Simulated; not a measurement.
Input and output of a self-consistent single point for Cd2SeS (P3m1, 4 atoms in the cell) (unnamed code).

Level of theory: PBEsol, default PAW files made with PBE (plane waves; the unnamed code).

The change in words: lattice scaled by 0.98; kpoints.mp_grid.grid: 7 7 4 → 4 4 3. Reference geometry:
```
CELL_PARAMETERS angstrom
      4.31054     0.00000     0.00000
     -2.15527     3.73304     0.00000
      0.00000     0.00000     7.02889
ATOMIC_POSITIONS crystal
  Cd 0.00000 0.00000 0.49734
  Cd 0.33333 0.66667 0.00964
  Se 0.33333 0.66667 0.62575
  S  0.00000 0.00000 0.12238
```

Reference input (self-consistent single point, DFT, PBEsol, plane waves, default PAW files made with PBE): basis.ecutwfc = 420 eV; kpoints.mp_grid.grid = 7 7 4; hamiltonian.xc = pbesol; hamiltonian.pseudopotentials = {kind: paw} (the program's default PAW files); scf.occupations.method = fermi_dirac; scf.occupations.width = 0.05 eV. This run's input differs from it in these lines:

Unnamed-code input:
```diff
@@ -3,5 +3,5 @@
   lattice:
-    - [4.31054300, 0.00000000, 0.00000000]
-    - [-2.15527100, 3.73304000, 0.00000000]
-    - [0.00000000, 0.00000000, 7.02889400]
+    - [4.22433200, 0.00000000, 0.00000000]
+    - [-2.11216600, 3.65837900, 0.00000000]
+    - [0.00000000, 0.00000000, 6.88831600]
   atoms:
@@ -15,3 +15,3 @@
   mp_grid:
-    grid: [7, 7, 4]
+    grid: [4, 4, 3]
 hamiltonian:
```

Output, abridged:

```
SCF iter   1: F=—  HF=-22679.551402 eV  |F-HF|=—  |Δ(HF+E_count)|=         —  Δρ=4.39e-3  dr2=2.53e-2  ethr=1.77e-3  ⟨swp⟩=6.6  Hψ=1328  notcnv=0
all-band conjugate gradients solve this SCF's bands
preconditioner: auto → Resta (q_TF=auto, 2.493 Å⁻¹)
SCF iter   2: F=—  HF=-22679.545174 eV  |F-HF|=—  |Δ(HF+E_count)|=   6.23e-3  Δρ=1.60e-3  dr2=4.06e-3  ethr=4.09e-5  ⟨swp⟩=3.0  Hψ=624  notcnv=0  defer=7
   [... lines left out ...]
SCF iter   4: F=—  HF=-22679.544265 eV  |F-HF|=—  |Δ(HF+E_count)|=   3.96e-5  Δρ=1.66e-4  dr2=4.30e-5  ethr=4.38e-7  ⟨swp⟩=2.0  Hψ=470  notcnv=0  defer=7
SCF iter   5: F=—  HF=-22679.544285 eV  |F-HF|=—  |Δ(HF+E_count)|=   2.05e-5  Δρ=5.17e-5  dr2=4.88e-6  ethr=6.93e-8  ⟨swp⟩=2.0  Hψ=528  notcnv=0  defer=7
SCF iter   6: F=—  HF=-22679.544293 eV  |F-HF|=—  |Δ(HF+E_count)|=   7.72e-6  Δρ=2.29e-5  dr2=6.86e-7  ethr=7.88e-9  ⟨swp⟩=2.0  Hψ=528  notcnv=0  defer=7
SCF iter   7: F=-22679.544294 eV  HF=-22679.544294 eV  |F-HF|=1.92e-7  |Δ(HF+E_count)|=   6.69e-7  Δρ=8.62e-6  dr2=8.81e-8  ethr=1.61e-10  ⟨swp⟩=9.2  Hψ=1586  notcnv=0
SCF 1 converged in 7 iterations: F = -22679.544294 eV  dr2 = 8.81e-8
Free energy (F): -22679.544294 eV
Internal energy: -22679.544253 eV  (E = F + TS)
E sigma→0 (E₀):  -22679.544273 eV
Entropy (-TS):   -0.000041 eV (-0.010 meV/atom)
Fermi energy:    7.462000 eV
--- Forces (eV/Å), atoms counted from 1 ---
  atom   1  Cd    -0.00000000    -0.00000000    -0.35957532
  atom   2  Cd     0.00000000     0.00000000     0.09987280
  atom   3  Se     0.00000000     0.00000000     0.12264758
  atom   4  S      0.00000000    -0.00000000     0.13702190
--- Stress (GPa, compression-positive) ---
        0.029989       0.000000      -0.000000
        0.000000       0.029989      -0.000000
       -0.000000      -0.000000      -0.992054
  P = ⅓ Tr σ = -0.3107 GPa (-3.107 kbar)
  The stress holds the Pulay correction. Without it, at fixed plane waves, as pw.x and ABINIT print it: P = -0.3343 GPa
```

The run converged in 7 iterations. Against the reference run the free energy falls by 8.4 meV/atom, the pressure goes from -3.27 to -0.31 GPa, the largest force goes from 0.273 to 0.360 eV/Å and the gap on the mesh goes from 0.600 to 0.715 eV. The energy change isn't that of compression alone: the coarser k-mesh shifts the energy by an amount of similar size, so compare volumes at one converged mesh.

The starting cell comes from a database of computed structures (which also holds hypothetical and non-ambient phases and stackings), without a prior relaxation at this level. Its lattice was rescaled by up to half a per cent. One atom was moved a little off its site on purpose. For this run, on top of that: lattice scaled by 0.98. The unnamed code's pressure includes its estimate of the finite-basis (Pulay) stress.
